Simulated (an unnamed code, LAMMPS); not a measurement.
## Si well of 9 atomic layers along [001] in random Si0.5Ge0.5, interfaces graded over 4 layers

Cell 16.85 × 16.85 × 49.97 Å, Si404Ge244, 648 atoms. Prepared with Tersoff's 1989 multicomponent potential (SiCGe.tersoff) (LAMMPS): minimisation of the positions in this fixed cell, which the potential would shrink (pressure -3.5 GPa). 

That structure was relaxed on in the same fixed cell with PBE, support functions at accuracy medium on the grid of 370 eV (unnamed code). Basis: localised support functions (accuracy medium) on a full density matrix. k-points: zone centre alone; occupations: Fermi-Dirac, 0.010 eV; spin polarisation not allowed. Spin-orbit coupling is left out.

Q: What does DFT change in the classical atomic positions, with the cell held fixed?

A: The energy falls by 0.5 meV an atom over 3 steps; atoms move by 0.014 Å root mean square, 0.03 Å at most.
```json
[
 {"quantity": "4-fold atoms (%)", "classical minimum": "100.0", "after DFT steps": "100.0"},
 {"quantity": "spread of bond angles (°)", "classical minimum": "1.1", "after DFT steps": "1.3"}
]
```
